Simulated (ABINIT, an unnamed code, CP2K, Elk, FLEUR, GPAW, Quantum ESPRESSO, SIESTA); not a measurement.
## Code comparison for NaBeO3 (Pm-3m, 5 atoms in the cell)

Self-consistent single point without spin polarisation, at a second geometry (lattice scaled by 0.98). Holes in the O 2p bands could carry magnetic moments, which were not tried. First geometry:

```xyz
5
Lattice="3.5061 0.0000 0.0000 0.0000 3.5061 0.0000 0.0000 0.0000 3.5061" Properties=species:S:1:pos:R:3 pbc="T T T"
Na     0.0000     0.0000     0.0000
Be     1.7530     1.7530     1.7530
O      1.7530     1.7530     0.0000
O      0.0000     1.7530     1.7530
O      1.7530     0.0000     1.7530
```

Shared settings, as the unnamed code writes them: kpoints.mp_grid.grid = 6 6 6; scf.occupations.method = fermi_dirac; scf.occupations.width = 0.05 eV. Potentials and cutoffs stand in the table.

| code | model | ΔF from the first geometry (meV/atom) | pressure (GPa) | cutoff |
|---|---|---|---|---|
| ABINIT | LDA (PW92), PAW (JTH v2.0 LDA PAW) | -6.8 | 0.86 | 30 Ha |
| Elk | LDA (PW92), all-electron FP-LAPW, Elk's shipped species files, APW+lo basis with extra local orbitals | -7.0 | – | rgkmax 7.5 |
| Quantum ESPRESSO | LDA (PZ), GBRV 1.5 ultrasoft (LDA) pseudopotentials | -5.1 | 2.39 | 40 Ry |
| FLEUR | LDA (Vosko-Wilk-Nusair), all-electron FLAPW (FLEUR), scalar-relativistic valence | -7.7 | – | Kmax 3.9 1/bohr |
| CP2K | LDA (Pade form), GPW, DZVP-MOLOPT-SR-GTH basis, GTH-PADE potentials (GTH_POTENTIALS) | -2.0 | 3.63 | grid 950 Ry |
| GPAW | LDA (Perdew-Wang 92), GPAW PAW datasets LDA (gpaw-data 1.0.1) | -2.5 | – | 950 eV |
| unnamed code | LDA (PW92), PAW files made with PBE | -8.1 | 0.76 | default |
| SIESTA | LDA PW92, numerical atomic orbitals DZP, PseudoDojo LDA standard norm-conserving potentials (rewritten from UPF to PSML) | -5.6 | 2.75 | grid 400 Ry |

For ABINIT (by 0.9 GPa) and the unnamed code (by 0.5 GPa) the energy change implies a higher mean pressure, against the two pressures, than for the other programs: a sign of finite-basis (Pulay) stress.

A dash marks a value that a program does not give, or that is left out as unsure.

With an odd number of electrons per cell and no spin polarisation, the crystal is a metal in every program.

The spread over the programs that give each value: ΔF from the first geometry within 6.1 meV/atom; pressure within 2.87 GPa.

CP2K and SIESTA use small atom-centred bases, whose incompleteness enters pressures, forces and empty levels differently from a plane-wave cutoff. Elk and FLEUR treat all electrons, but the usual bases taken here (sphere radii, linearisation, local orbitals, empty states) were not tested for convergence, so the values are no reference for the others. The unnamed code's pressure is given at a fixed set of plane waves, as the other plane-wave codes print theirs; with its correction for the finite basis it is 1.50 GPa (the shift of 0.74 GPa shows how far the cutoff is from converged). The pressure of GPAW is left out: its cutoff lies under the one at which its stress was checked. The same LDA comes in different parametrisations, which differ slightly. In the pressure, Quantum ESPRESSO (by 1.53), CP2K (by 2.77) and SIESTA (by 1.90) lie more than 1 GPa from the median of the plane-wave programs.

The starting cell comes from a database of computed structures (which also holds hypothetical and non-ambient phases and stackings), without a prior relaxation at this level. Its lattice was rescaled by a random factor within 2.5 % of one. For this run, on top of that: lattice scaled by 0.98.

Keys are those of the unnamed code.
